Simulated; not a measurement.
# Response to strain in HfC

Start from HfC in the rock salt structure (space group Fm-3m, No. 225; relaxed with 0.1 eV smearing).

```xyz
2
Lattice="0.0000 2.3257 2.3257 2.3257 0.0000 2.3257 2.3257 2.3257 0.0000" Properties=species:S:1:pos:R:3 pbc="T T T"
C      0.0000     0.0000     0.0000
Hf     2.3257     2.3257     2.3257
```

Cartesian axes are those of the cell as printed.

Strains are applied to the cell and any free atomic positions relax; under biaxial strain the out-of-plane vector relaxes too; under stress the whole cell relaxes.

Calculations: PBE/PAW, without spin-orbit coupling.

Notes on the quantities. energy relative to the base: free energy F.

| case | shortest interatomic distance | space group | energy relative to the base |
|---|---|---|---|
| base | 2.326 Å | Fm-3m (No. 225) | 0 meV/atom |
| biaxial strain +1.53 %, plane normal [110] | 2.335 Å | Immm (No. 71) | +9.4 meV/atom |
| biaxial strain −1.62 %, plane normal [111] | 2.307 Å | R-3m (No. 166) | ___ |
| isotropic strain −4.59 % | 2.219 Å | Fm-3m (No. 225) | +200 meV/atom |
| isotropic strain −0.45 % | 2.315 Å | Fm-3m (No. 225) | +1.7 meV/atom |
| uniaxial strain ε_xx = −3.41 % | 2.246 Å | I4/mmm (No. 139) | ___ |
| uniaxial stress, 0.5 GPa tension along z | 2.325 Å | I4/mmm (No. 139) | 0.0 meV/atom |
| tensor shear ε_yz = −1.37 % | 2.326 Å | Immm (No. 71) | +5.0 meV/atom |
| tensor shear ε_xy = +3.17 % | 2.326 Å | Immm (No. 71) | +27 meV/atom |
| uniaxial stress, 2 GPa tension along z | 2.324 Å | I4/mmm (No. 139) | ___ |

### Question
Complete the table.

### Answer

- biaxial strain −1.62 %, plane normal [111], energy relative to the base: +11 meV/atom
- uniaxial strain ε_xx = −3.41 %, energy relative to the base: +26 meV/atom
- uniaxial stress, 2 GPa tension along z, energy relative to the base: +0.3 meV/atom

A biaxial case was relaxed in a doubled cell and then solved in the primitive one. Beyond what the load breaks, stability against distortions was not tested. All final runs are without spin polarisation.
